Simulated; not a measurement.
Base system: Rh in the fcc (Cu type) structure (space group Fm-3m, No. 225; relaxed with 0.1 eV smearing).

```
Rh
1.0
    0.00000     1.91600     1.91600
    1.91600     0.00000     1.91600
    1.91600     1.91600     0.00000
Rh
1
Direct
  0.00000   0.00000   0.00000
```

Cartesian axes are those of the cell as printed.

Calculations: PBE (plane waves to 420 eV, PAW, no SOC).

Strains are applied to the cell and any free atomic positions relax; under biaxial strain the out-of-plane vector relaxes too.

One change was made to it. Results:

The energy increases by 22 meV/atom; the shortest interatomic distance rises by 0.005 Å (2.710 Å → 2.715 Å).

**Question.** Which of these changes matches the shifts?
A. biaxial strain +2.53 %, plane normal [001], relaxed out of plane
B. isotropic strain −1.48 %
C. tensor shear ε_yz = +0.42 %
D. isotropic strain +4.03 %

**Answer.** A, biaxial strain +2.53 %, plane normal [001], relaxed out of plane. For comparison, the shortest interatomic distance in the other runs: tensor shear ε_yz = +0.42 % gives 2.698 Å; isotropic strain +4.03 % gives 2.819 Å; isotropic strain −1.48 % gives 2.670 Å.

Stability against distortions was not tested. The final runs are not spin-polarised. Rh lies near a magnetic instability that expansion can trigger; it was not tested.

The program is a quantum-chemistry and plane-wave code.
